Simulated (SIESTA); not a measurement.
A self-consistent single point of Al3GaN4 (P-43m, 8 atoms in the cell) with SIESTA.

Method of the run: GGA PBEsol, numerical atomic orbitals DZP, PseudoDojo PBEsol standard norm-conserving potentials (rewritten from UPF to PSML) run with SIESTA.

```
CELL_PARAMETERS angstrom
      4.40144     0.00000     0.00000
      0.00000     4.40144     0.00000
      0.00000     0.00000     4.40144
ATOMIC_POSITIONS crystal
  Al 0.50000 0.50000 0.00000
  Al 0.00000 0.50000 0.50000
  Al 0.50000 0.00000 0.50000
  Ga 0.00000 0.00000 0.00000
  N  0.74416 0.74416 0.25584
  N  0.74416 0.25584 0.74416
  N  0.25584 0.25584 0.25584
  N  0.25584 0.74416 0.74416
```

Reference input (self-consistent single point, DFT, LDA PW92, numerical atomic orbitals DZP, PseudoDojo LDA standard norm-conserving potentials (rewritten from UPF to PSML)): XC.functional = LDA; XC.authors = PW92; potentials = PseudoDojo LDA standard; PAO.BasisSize = DZP; PAO.EnergyShift = 0.005 Ry; MeshCutoff = 300 Ry; kgrid.MonkhorstPack = 6 6 6; OccupationFunction = FD; ElectronicTemperature = 0.02 eV; MaxSCFIterations = 150; SCF.Mixer.Method = Pulay; SCF.Mixer.Weight = 0.25. This run's input differs from it in these lines:

```diff
@@ -1,2 +1,2 @@
-# files in the folder: Al.psml Ga.psml N.psml (PseudoDojo LDA standard)
+# files in the folder: Al.psml Ga.psml N.psml (PseudoDojo PBEsol standard)
 SystemName  Al3GaN4
@@ -29,4 +29,4 @@
 
-XC.functional                LDA
-XC.authors                   PW92
+XC.functional                GGA
+XC.authors                   PBEsol
 PAO.BasisSize                DZP
```

Output (repeated stretches shortened):

```
        iscf     Eharris(eV)        E_KS(eV)     FreeEng(eV)     dDmax    Ef(eV) dHmax(eV)
   scf:    1    -3348.617929    -3389.079766    -3389.079766  1.313210 -5.691113  8.551680
   scf:    2    -3405.370057    -3398.779095    -3398.779095  0.198600 -7.258242  3.081086
   scf:    3    -3400.351458    -3399.958312    -3399.958312  0.096015 -6.906804  0.532598
   scf:    4    -3399.969486    -3399.964596    -3399.964596  0.021037 -6.933374  0.223683
   scf:    5    -3399.966853    -3399.965873    -3399.965873  0.011794 -6.933956  0.029966
   scf:    6    -3399.966066    -3399.966003    -3399.966003  0.003596 -6.929630  0.005277
   scf:    7    -3399.966020    -3399.966013    -3399.966013  0.001106 -6.926989  0.001297
   scf:    8    -3399.966013    -3399.966013    -3399.966013  0.000050 -6.927063  0.000401
SCF Convergence by DM+H criterion
max |DM_out - DM_in|         :     0.0000504577
max |H_out - H_in|      (eV) :     0.0004005836
SCF cycle converged after 8 iterations

Using DM_out to compute the final energy and forces

siesta: E_KS(eV) =            -3399.9660

siesta: E_KS - E_eggbox =     -3399.9660

siesta: Atomic forces (eV/Ang):
     1    0.000000   -0.000000    0.000000
     2    0.000000   -0.000000    0.000000
     3    0.000000    0.000000   -0.000000
     4    0.000000    0.000000   -0.000000
     5   -0.029892   -0.029892    0.029892
     6   -0.029892    0.029892   -0.029892
     7    0.029892    0.029892    0.029892
     8    0.029892   -0.029892   -0.029892
   Tot    0.000000    0.000000   -0.000000
   Max    0.029892
   Res    0.021137    sqrt( Sum f_i^2 / 3N )
   Max    0.029892    constrained

   [... lines left out ...]
siesta: FreeEng =     -3399.966013
siesta: Cell volume =         85.267663 Ang**3
siesta:          30.16720133         32.58162185  kBar
   [... lines left out ...]

mulliken: Qtot =       42.000

Mulliken Atomic Populations:
Atom #   charge [q] valence [e]  Species
     1     0.101036    2.898964  Al
     2     0.101036    2.898964  Al
     3     0.101035    2.898965  Al
     4     1.153460   11.846540  Ga
     5    -0.364142    5.364142  N
     6    -0.364142    5.364142  N
     7    -0.364142    5.364142  N
     8    -0.364142    5.364142  N
 Total    -0.000000
```

The run converged in 8 iterations. Against the reference run the pressure goes from -2.99 to 3.02 GPa, the largest force goes from 0.069 to 0.052 eV/Å and the gap on the mesh goes from 3.396 to 3.323 eV.

The starting cell comes from a database of computed structures (which also holds hypothetical and non-ambient phases and stackings), without a prior relaxation at this level. Values carry the incompleteness of an atom-centred basis. With a pressure of about 3 GPa the cell is away from its equilibrium volume at this level.

Cost on one core of a shared machine: roughly 80 s.
